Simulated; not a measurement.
Related cells compared by their density of states at the Fermi level.

Cell A: Ta2N (anti-CdI2 type, P-3m1), 3 atoms in the cell; this is a cell whose start was taken from, or built on, an entry of a structure database, and that this text hasn't matched to a measured one, k-point mesh 12×12×8 on the run's own vectors.
```yaml
crystal:
  lattice:
    - [3.07705, 0.00000, 0.00000]
    - [-1.53853, 2.66481, 0.00000]
    - [0.00000, 0.00000, 4.88666]
  atoms:
    - { symbol: Ta, position: [0.66667, 0.33333, 0.74375] }
    - { symbol: Ta, position: [0.33333, 0.66667, 0.25625] }
    - { symbol: N, position: [0.00000, 0.00000, 0.00000] }
```

Cell B: TaN (rock salt, Fm-3m), 2 atoms in the cell, k-point mesh 14×14×14 on the run's own vectors.
```
TaN
1.0
    0.00000     2.19819     2.19819
    2.19819     0.00000     2.19819
    2.19819     2.19819     0.00000
Ta N
1 1
Direct
  0.50000   0.50000   0.50000
  0.00000   0.00000   0.00000
```

Cell C: Ta3N5 (Cmcm), 16 atoms in the cell, k-point mesh 10×10×4 on the run's own vectors.
```
Ta3N5
1.0
   -3.87331     0.00000     0.00000
    1.93665    -5.12885     0.00000
    0.00000     0.00000    10.29682
Ta N
6 10
Cartesian
  0.00000  -2.01922   7.72261
 -1.93665  -3.10962   2.57420
 -1.93665  -3.76112   9.67891
  0.00000  -1.36773   0.61791
  0.00000  -1.36773   4.53050
 -1.93665  -3.76112   5.76632
  0.00000  -0.48252   9.07402
 -1.93665  -4.64633   1.22279
 -1.93665  -4.64633   3.92562
  0.00000  -0.48252   6.37120
 -1.93665  -1.97029   0.76270
  0.00000  -3.15855   9.53412
  0.00000  -3.15855   5.91110
 -1.93665  -1.97029   4.38571
  0.00000  -2.42936   2.57420
 -1.93665  -2.69949   7.72261
```

All numbers come from an electronic-structure code, plane waves with PAW, the program's default PAW set, cutoff 500 eV. The structures are at rest with r2SCAN. Neutral cells; Fermi-Dirac smearing of at most 0.05 eV in the solids, energies taken to zero width. Cells are local rest points, mostly with their start's symmetry. Spin-orbit coupling is left out. A dispersion term ran beside these levels; it doesn't touch the electrons. Both spins, broadened by a Gaussian of 0.2 eV on the run's mesh.

Q: What does r2SCAN give for the density of states at the Fermi level of each cell (states/eV per atom)?

A: 
```
system      r2SCAN
------  ----------
A             0.42
B             0.41
C       0 (gapped)
```

With r2SCAN the value is zero for C, which has a gap. A and B are metals with about the same value: their difference is too small to rank them at this broadening and mesh.
